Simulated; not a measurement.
Starting geometry of a relaxation of a model of amorphous Hf18O36C, as a machine-learned potential (CHGNet) left it. It is a model cell: composition and starting density were chosen by hand, and all elements were melted together.

```xyz
55
Lattice="8.9129 0.0000 0.0000 0.0000 8.9129 0.0000 0.0000 0.0000 8.9129" Properties=species:S:1:pos:R:3 pbc="T T T"
Hf     4.4275     6.0138     3.9104
Hf     1.8520     3.4343     4.5994
Hf     8.6475     4.3917     7.3298
Hf     0.8108     2.4689     1.2621
Hf     2.8120     6.3682     7.0919
Hf     4.6560     3.4013     6.3128
Hf     2.4551     8.5060     3.4953
Hf     6.5784     2.0038     0.0205
Hf     7.0234     4.5580     2.5507
Hf     7.4938     8.3907     2.2358
Hf     4.2906     7.9229     0.8600
Hf     4.0558     4.1466     0.6098
Hf     2.2327     0.6515     6.9691
Hf     7.4401     1.7382     5.5973
Hf     8.7431     6.4404     4.6640
Hf     1.4342     6.1590     1.4386
Hf     7.6778     7.5911     7.9478
Hf     5.3068     1.7251     3.3033
O      8.1126     3.5794     0.4588
O      4.4616     5.9897     5.9164
O      2.5149     6.2101     3.2859
O      7.6913     5.9894     6.5974
O      5.3662     1.7076     5.4184
O      0.8904     7.8418     7.2503
O      2.2378     8.0891     1.4790
O      3.4386     4.4342     7.5630
O      6.8505     6.3145     3.7491
O      7.1218     0.6139     7.4663
O      1.5546     1.6303     8.5571
O      0.0901     5.1607     2.8477
O      0.3106     0.5192     5.8238
O      3.8827     3.9478     4.3526
O      5.1623     5.3373     2.0560
O      1.2823     5.2985     5.6489
O      4.6971     2.4741     8.3231
O      8.5370     7.1940     0.8445
O      0.1670     3.0413     5.9036
O      1.0672     5.4787     8.3555
O      0.9182     2.3425     3.2616
O      4.4370     7.8905     3.0474
O      0.3141     7.9159     3.3733
O      5.6998     0.5375     1.4500
O      6.8398     3.2756     4.0136
O      5.7187     3.0390     1.6853
O      6.7691     3.2778     7.0581
O      3.5066     8.3054     7.8933
O      3.3773     6.1366     0.3496
O      2.6988     8.0655     5.4468
O      2.2778     3.9482     1.4193
O      7.0050     0.5839     3.8628
O      2.8071     2.3017     5.9819
O      3.3732     1.3752     3.2579
O      8.1697     1.0515     1.2181
O      6.0334     7.2835     0.0372
C      0.1335     8.1213     6.1101
```

Calculation: PBE, scalar-relativistic without spin-orbit coupling (plane waves to 420 eV, PAW). Sampling: the zone centre alone; Fermi-Dirac width 0.02 eV; no spin polarisation. The cell may change its volume and shape.

Cut-offs for bonds: Hf-Hf 3.34 Å, Hf-O 2.90 Å, Hf-C 2.51 Å, O-O 1.58 Å, O-C 1.70 Å, C-C 1.78 Å. Two cations that share two anions don't count as bonded, nor two that share one unless they lie closer than Hf-Hf 3.25 Å, Hf-C 2.44 Å, C-C 1.63 Å.

Task: What does the relaxation do?

Result: The energy falls by 69 meV/atom in 51 steps, and the largest force component goes from 2.33 to 0.020 eV/Å. The calculation finished and met its thresholds. The volume changes by -7.6 %, to 654.1 Å³ (the energy change holds a step of up to some meV/atom where a fresh plane-wave basis is taken at the new cell). Stress components of up to 0.0 GPa stay. Mean coordination at one set of cut-offs (metal atoms count anions alone where O, N, F or Cl are present): Hf 6.39 to 7.11, O 3.25 to 3.61, C 4.00 to 4.00.

Task: How do the atoms move (Å, apart from the cell's own change and a common shift)?

Result: 
```csv
atom,dx,dy,dz
O42,-1.20,0.64,-0.22
O36,-0.50,-0.85,0.25
O35,-0.26,-0.71,-0.66
O54,0.08,0.84,0.30
O25,-0.15,0.79,0.10
O53,0.01,-0.63,-0.48
Hf4,-0.09,-0.76,-0.04
O26,0.55,-0.03,0.52
Hf8,-0.49,-0.51,-0.20
Hf7,-0.64,0.18,0.30
O40,0.58,0.44,0.01
O32,0.14,0.05,-0.70
O50,0.07,0.31,-0.54
Hf12,-0.01,0.20,0.58
O29,-0.23,0.38,-0.43
Hf13,0.56,0.23,-0.06
Hf10,-0.41,-0.42,0.11
Hf3,0.14,-0.47,0.33
O21,0.21,0.50,-0.22
O39,-0.31,-0.46,0.07
O30,0.12,-0.33,0.41
O52,-0.29,0.10,0.43
O48,0.51,0.07,-0.11
Hf1,0.07,0.49,0.19
O33,0.13,0.49,-0.11
O51,0.11,0.49,-0.03
O19,0.26,-0.12,0.38
O47,-0.37,0.09,0.25
Hf14,0.16,0.07,-0.41
O28,0.02,-0.14,-0.42
O34,0.42,0.08,-0.09
Hf15,0.01,-0.28,0.33
O49,-0.13,-0.10,0.40
Hf16,-0.28,-0.26,0.20
O41,-0.18,-0.33,-0.18
Hf2,0.04,-0.04,-0.42
O22,0.14,-0.16,0.33
Hf11,-0.26,0.10,0.25
O31,0.27,0.03,-0.23
C55,0.33,-0.06,-0.11
O20,0.05,-0.34,0.04
O37,-0.06,0.24,-0.24
O44,0.15,0.14,-0.25
Hf17,0.30,0.12,0.00
Hf18,-0.27,0.16,-0.06
O45,0.01,-0.15,0.24
O24,0.26,0.09,0.03
O43,-0.09,0.24,0.06
Hf5,0.01,-0.16,0.19
O46,0.12,-0.19,0.07
Hf9,0.11,0.03,-0.17
O23,0.11,-0.04,-0.16
Hf6,0.17,0.07,-0.01
O38,0.06,-0.15,0.04
O27,-0.06,0.08,0.14
```
